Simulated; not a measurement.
## Effect of pressure 7.5 GPa on ScAl2

Base system: ScAl$_{2}$ in the cubic Laves (MgCu2 type) structure (space group Fd-3m, No. 227; a = 7.527 Å; a cell from a computed database, its experimental status unchecked).

One thing is altered: a hydrostatic pressure of 7.5 GPa.

Level of theory: PBEsol, PAW, cutoff 420 eV, no SOC. k-mesh 11×11×11 (Γ-centred); smearing 0.05 eV (Fermi–Dirac).

| quantity | base | changed | shift |
|---|---|---|---|
| lattice parameter a | 7.527 Å | 7.353 Å | -0.1749 Å |
| enthalpy H = E + PV relative to the base's energy | – | +0.80 eV/atom | – |
| band gap | zero | zero | – |

Final structure:

```xyz
6
Lattice="0.0000 3.6763 3.6763 3.6763 0.0000 3.6763 3.6763 3.6763 0.0000" Properties=species:S:1:pos:R:3 pbc="T T T"
Sc     0.0000     0.0000     0.0000
Sc     1.8381     1.8381     1.8381
Al     4.5954     4.5954     4.5954
Al     4.5954     2.7572     2.7572
Al     2.7572     2.7572     4.5954
Al     2.7572     4.5954     2.7572
```

Load acts through the strain it causes; cell and atoms are relaxed under it. Stability against distortions was not tested. No other phases were tried under pressure. All final runs are without spin polarisation.
